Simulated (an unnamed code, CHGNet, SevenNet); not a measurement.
**Ta₂Si (I4/mcm, No. 140, 6 atoms in the cell; start mp-2783): lattice constant a by level of theory**

No measured value is used here.

```
level (code)           value (Å)
---------------------  ---------
CHGNet 0.3.0               6.144
CHGNet-r²SCAN              6.139
SevenNet-l3i5              6.188
LDA (unnamed code)                   …
PBE (unnamed code)               6.191
PBEsol (unnamed code)            6.135
PBE-D3(BJ) (unnamed code)        6.133
r²SCAN (unnamed code)                …
r²SCAN+rVV10 (unnamed code)          …
```

Task: Complete the blanks.

Result: 
- LDA (unnamed code), value (Å): 6.090
- r²SCAN (unnamed code), value (Å): 6.168
- r²SCAN+rVV10 (unnamed code), value (Å): 6.155

Density-functional levels without +SOC have no spin–orbit coupling. CHGNet 0.3.0, CHGNet-r²SCAN, SevenNet-l3i5, LDA, PBE, PBEsol, PBE-D3(BJ), r²SCAN, r²SCAN+rVV10: the relaxation could not lower the start's symmetry, so the cell can be a saddle point above a distorted one. Cutoffs differ between the levels. The unnamed code's density-functional and Hartree–Fock values are scalar-relativistic unless marked +SOC, with PAW data made under PBE.

Machine-learned potentials (CHGNet 0.3.0, CHGNet-r²SCAN, SevenNet-l3i5) are trained on DFT data: a solid inside that data is no test of them.

A start named mp-… is a Materials Project structure, which need not be a measured phase.
